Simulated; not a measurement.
## Ta2N: point defects

The reference is a 9-atom supercell of Ta2N in the anti-CdI2 type structure (space group P-3m1, No. 164; a = 3.067 Å, c = 4.884 Å) at its relaxed geometry.

One neutral defect a cell, atoms relaxed at fixed cell.

Level of theory: r2SCAN+rVV10 (plane waves to 500 eV, PAW, no SOC).

```tsv
change	largest displacement of a host atom from its site in the perfect cell	pressure
perfect supercell	–	0.0 GPa
Ta vacancy	0.09 Å	-6.6 GPa
H interstitial (started 2.13 Å from the nearest host atom), symmetric start	0.01 Å	2.8 GPa
N interstitial (started 1.78 Å from the nearest host atom)	0.15 Å	9.0 GPa
Ta interstitial (started 2.13 Å from the nearest host atom), symmetric start	0.41 Å	53.5 GPa
```

The cell is small, so the values are those of an ordered compound at a high defect concentration; dilute-limit values will differ. Defects with a symmetric start kept the site's symmetry and may sit on a saddle; the others started slightly shaken. All final runs are without spin polarisation. An odd electron count without spin: Ta2N.

The program is an electronic-structure code.
